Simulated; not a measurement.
**KMgF3, response to strain**

Start from KMgF3 in the cubic perovskite structure (space group Pm-3m, No. 221; a = 3.991 Å). Axes: x, y, z lie along the cube axes.

Strains are applied to the cell and any free atomic positions relax.

Level of theory: PBEsol, PAW, 420 eV (no spin-orbit coupling).

Notes on the quantities. energy relative to the base: free energy F.

```csv
uniaxial strain ε_zz (%),energy relative to the base (meV/atom)
-3,5.5
-2.4,3.5
-1.8,1.9
-1.2,0.9
-0.6,?
0,0.0
```

### Question
Fit ΔE = Aε² + Bε³ (ε in %) to the rows shown and predict the withheld row.

### Answer
Least squares on the printed values gives A = 0.582 and B = -0.0098 meV/atom (largest residual 0.0 meV/atom); this predicts 0.2 meV/atom, and the run gives 0.2 meV/atom, in agreement.

Whether these cells are dynamically stable was not tested.
